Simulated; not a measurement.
Bader charge (e) of the atoms of the slab's upper half, from the top down, for a constructed model of the (110) surface of bcc Ta, a cell of two sites (a+b, b-a) surface alloy, In on one Ta site of the top plane (bottom of the slab: a bare face, its two planes held).

These are PBE (plane waves to 420 eV, PAW) values and carry that method's errors.

Set-up: 12 atoms, 11.7 Å thick at the start; mesh 11x8x1; 0.1 eV smearing; dipole correction on; 4 atoms held, the rest relaxed; symmetry of the start imposed; no spin, no spin-orbit, no U. It is one candidate, not shown to be the stable structure of the face.

**Question.** The atoms and their depths (Å) are In11 0.00, Ta12 0.60, Ta9 2.73, Ta10 2.74, Ta8 5.04, Ta7 5.07. Give the Bader charge (e) of each.

**Answer.** In11 -0.35, Ta12 0.16, Ta9 0.16, Ta10 -0.02, Ta8 0.02, Ta7 0.02.
